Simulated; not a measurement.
Start of a relaxation of (Ga,Y)N alloy cell Ga15YN16 (wurtzite start), prepared with a machine-learned potential:

```
CELL_PARAMETERS angstrom
      6.50630     0.00000     0.00000
     -3.25315     5.63462     0.00000
      0.00000     0.00000    10.52046
ATOMIC_POSITIONS crystal
  Ga 0.17126 0.33563 0.99746
  Ga 0.16308 0.33154 0.49901
  Y  0.16667 0.83333 0.00229
  Ga 0.16667 0.83333 0.50159
  Ga 0.66437 0.33563 0.99746
  Ga 0.66846 0.33154 0.49901
  Ga 0.66437 0.82874 0.99746
  Ga 0.66846 0.83692 0.49901
  Ga 0.33533 0.17067 0.25792
  Ga 0.33665 0.17329 0.74319
  Ga 0.33533 0.66467 0.25792
  Ga 0.33665 0.66335 0.74319
  Ga 0.83333 0.16667 0.24698
  Ga 0.83333 0.16667 0.74970
  Ga 0.82933 0.66467 0.25792
  Ga 0.82671 0.66335 0.74319
  N  0.16914 0.33457 0.18912
  N  0.16214 0.33107 0.68443
  N  0.16667 0.83333 0.21481
  N  0.16667 0.83333 0.69038
  N  0.66543 0.33457 0.18912
  N  0.66893 0.33107 0.68443
  N  0.66543 0.83086 0.18912
  N  0.66893 0.83786 0.68443
  N  0.33437 0.16874 0.44354
  N  0.34605 0.19211 0.92788
  N  0.33437 0.66563 0.44354
  N  0.34605 0.65395 0.92788
  N  0.83333 0.16667 0.43459
  N  0.83333 0.16667 0.94004
  N  0.83126 0.66563 0.44354
  N  0.80789 0.65395 0.92788
```

All values below come from PBE (plane waves to 420 eV, PAW). Spin–orbit coupling is left out. Its k-point mesh 4×4×2, Fermi–Dirac width 0.01 eV.

Held fixed: nothing of the cell; free forces relaxed under 0.03 eV/Å.

What does it relax into, and how much energy is released?

The energy falls by 0.052 eV, and the end has space group P3m1, which the start had and the run cannot lower.

```
CELL_PARAMETERS angstrom
      6.50781     0.00000     0.00000
     -3.25390     5.63593     0.00000
      0.00000     0.00000    10.59032
ATOMIC_POSITIONS crystal
  Ga 0.17132 0.33566 0.99734
  Ga 0.16448 0.33224 0.50023
  Y  0.16667 0.83333 0.00285
  Ga 0.16667 0.83333 0.49968
  Ga 0.66434 0.33566 0.99734
  Ga 0.66776 0.33224 0.50023
  Ga 0.66434 0.82868 0.99734
  Ga 0.66776 0.83552 0.50023
  Ga 0.33507 0.17014 0.25616
  Ga 0.33612 0.17225 0.74528
  Ga 0.33507 0.66493 0.25616
  Ga 0.33612 0.66388 0.74528
  Ga 0.83333 0.16667 0.24780
  Ga 0.83333 0.16667 0.74968
  Ga 0.82986 0.66493 0.25616
  Ga 0.82775 0.66388 0.74528
  N  0.16802 0.33401 0.18762
  N  0.16338 0.33169 0.68583
  N  0.16667 0.83333 0.21174
  N  0.16667 0.83333 0.68952
  N  0.66599 0.33401 0.18762
  N  0.66831 0.33169 0.68583
  N  0.66599 0.83198 0.18762
  N  0.66831 0.83662 0.68583
  N  0.33476 0.16951 0.44226
  N  0.34576 0.19151 0.92935
  N  0.33476 0.66524 0.44226
  N  0.34576 0.65424 0.92935
  N  0.83333 0.16667 0.43578
  N  0.83333 0.16667 0.93878
  N  0.83049 0.66524 0.44226
  N  0.80849 0.65424 0.92935
```
